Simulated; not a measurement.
Abridged output:

```
Relaxation: its limit of steps is 50 (relax.max_steps)
Pseudopotential: Ti, paw, valence charge 12
Crystal: 2 atoms, lattice volume = 33.962 Å³
Basis set: ecut = 420 eV, 663 PW (Γ), exchange–correlation on 40×40×64 points (8 copies of the dense FFT grid, shifted against one another)
Bands: 16, of which v1, the nominal top of the filled ones, is band 12 counted from 1 (11 counted from 0)
Symmetry: 8 space group operations
k-points: 1008 of 6877
Functional: x = pbe(κ = 0.804, μ = 0.2195149727645171), c = pbe(β = 0.06672455060314922)
SCF iter   1: F=—  HF=-4999.356361 eV  |F-HF|=—  |Δ(HF+E_count)|=         —  Δρ=4.08e-3  dr2=2.33e-3  ethr=1.77e-3  ⟨swp⟩=3.6  Hψ=65171  notcnv=0
SCF iter   2: F=—  HF=-4999.355949 eV  |F-HF|=—  |Δ(HF+E_count)|=   4.13e-4  Δρ=2.15e-3  dr2=6.94e-4  ethr=9.70e-6  ⟨swp⟩=1.0  Hψ=24228  notcnv=0
SCF 1 converged in 6 iterations: F = -4999.356201 eV  dr2 = 1.70e-10
relax step   1: F+E_penalty+E_count = -4999.35620148 eV  Δ(F+E_penalty+E_count) = +0.000e0 eV  max|allowed force component| = 6.881e-2 eV/Å  Δτ_max = 0.0000 Å  (6 SCF iters, accepted)
Crystal: 2 atoms, lattice volume = 33.962 Å³
SCF iter   1: F=—  HF=-4999.358342 eV  |F-HF|=—  |Δ(HF+E_count)|=         —  Δρ=1.95e-3  dr2=8.15e-4  ethr=3.06e-6  ⟨swp⟩=2.0  Hψ=71300  notcnv=0
SCF iter   2: F=—  HF=-4999.358116 eV  |F-HF|=—  |Δ(HF+E_count)|=   2.25e-4  Δρ=8.01e-4  dr2=6.45e-5  ethr=3.06e-6  ⟨swp⟩=2.3  Hψ=25789  notcnv=0
SCF 2 converged in 6 iterations: F = -4999.358138 eV  dr2 = 3.07e-11
relax step   2: F+E_penalty+E_count = -4999.35813778 eV  Δ(F+E_penalty+E_count) = -1.936e-3 eV  max|allowed force component| = 6.383e-3 eV/Å  Δτ_max = 0.0256 Å  (6 SCF iters, accepted)
Crystal: 2 atoms, lattice volume = 33.962 Å³
SCF iter   1: F=—  HF=-4999.358147 eV  |F-HF|=—  |Δ(HF+E_count)|=         —  Δρ=1.96e-4  dr2=8.26e-6  ethr=3.37e-7  ⟨swp⟩=2.6  Hψ=40618  notcnv=0
SCF iter   2: F=—  HF=-4999.358153 eV  |F-HF|=—  |Δ(HF+E_count)|=   6.50e-6  Δρ=8.04e-5  dr2=6.64e-7  ethr=3.44e-8  ⟨swp⟩=2.0  Hψ=31580  notcnv=0
SCF 3 converged in 6 iterations: F = -4999.358154 eV  dr2 = 2.91e-13
relax step   3: F+E_penalty+E_count = -4999.35815410 eV  Δ(F+E_penalty+E_count) = -1.632e-5 eV  max|allowed force component| = 1.863e-5 eV/Å  Δτ_max = 0.0025 Å  (6 SCF iters, accepted)
SCF converged after 6 iterations
Free energy (F): -4999.358154 eV
Internal energy: -4999.281703 eV  (E = F + TS)
E sigma→0 (E₀):  -4999.319929 eV
Entropy (-TS):   -0.076451 eV (-38.225 meV/atom)
Fermi energy:    13.708309 eV
--- Forces (eV/Å), atoms counted from 1 ---
  atom   1  Ti     0.00000000    -0.00001863     0.00000000
  atom   2  Ti    -0.00000000     0.00001863     0.00000000
--- Stress (GPa, compression-positive) ---
        4.381185       0.000000      -0.000000
        0.000000       2.430068       0.000000
       -0.000000       0.000000       1.929705
  P = ⅓ Tr σ = 2.9137 GPa (29.137 kbar)
--- Relaxed structure (3 steps of the walk, 3 accepted, 0 SCFs on fresh bases) ---
  atoms:
    - { symbol: Ti, position: [0.6611449363371605, 0.3222898726743212, 0.75] }
    - { symbol: Ti, position: [0.33885506366283935, 0.6777101273256788, 0.25] }
```

### Question
What was computed, and what are the main results?

### Answer
Ti, 2 atoms in the cell, with plane-wave PAW DFT at the PBE level (420 eV), no spin-orbit coupling. The last SCF converged to F = -4999.358154 eV, or -2499.6791 eV per atom, at a pressure of 2.91 GPa. The total energy compares only with runs of the same code, potentials and settings.

The cells carry an imposed strain or load. No phonon test of stability was made. The final runs are not spin-polarised. The cell was made from Ti in the hcp (Mg type) structure (space group P6_3/mmc, No. 194) by this change: uniaxial strain ε_xx = −2.50 %.

Keys are those of the program.
